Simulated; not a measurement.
This concerns the surface energy of the Rh(111) slab, the mean of its two faces. Reaction: 7 Rh (fcc) → cell A.

Cell A: a slab of Rh (fcc, Fm-3m) cut along (111), 7 atoms, hexagonal cell of 2.71 Å (6.4 Å²), symmetry P-3m1, 13.2 Å thick under 16 Å of vacuum, in-plane vectors held at the crystal's; planes from bottom to top: Rh × 7; all atoms within 0.5 Å of the crystal's sites, so no reconstruction; spin state with PBE: run without spin, k-point mesh 20×20×1.
```xyz
7
Lattice="2.7097 0.0000 0.0000 1.3549 2.3467 0.0000 0.0000 0.0000 29.2748" Properties=species:S:1:pos:R:3 pbc="T T T"
Rh     0.0000     0.0000     8.0500
Rh     1.3549     0.7822    10.2211
Rh     2.7097     1.5644    12.4168
Rh     0.0000     0.0000    14.6374
Rh     1.3549     0.7822    16.8580
Rh     2.7097     1.5644    19.0537
Rh     0.0000     0.0000    21.2248
```

Reference: Rh (fcc, Fm-3m), 1 atom in the cell, a perfect crystal on lattice vectors that match the other cells'; spin state with PBE: run without spin, k-point mesh 20×20×21 on the run's own vectors.

Plane-wave PAW calculations with the program, its PAW set soft_1, cutoff 420 eV, 500 eV for r2SCAN. The structures are at rest with PBE, within the held lattices; other levels are single points on them. Neutral cells; Fermi-Dirac smearing of at most 0.10 eV in the solids, energies taken to zero width. The lattices are those relaxed with PBE, so at other levels the solids can be strained, which adds to the spread. A dispersion term (D3(BJ), or D4 for r2SCAN) was computed beside these levels and is taken off wherever the name lacks it. No zero-point or thermal terms. Cells are local rest points, mostly with their start's symmetry. Values are for these cell sizes.

Task: What value does PBE give?

Result: 2.05 J/m², for 7 Rh (fcc) → cell A.

Task: What do the other levels give, and how wide is the spread?

Result: 
```json
[
 {"Method": "PBE+D3(BJ)", "value (J/m²)": "2.86", "less PBE": "0.81"},
 {"Method": "r2SCAN+D4", "value (J/m²)": "2.62", "less PBE": "0.57"}
]
```

The levels span 0.81 J/m², from PBE (2.05) to PBE+D3(BJ) (2.86).
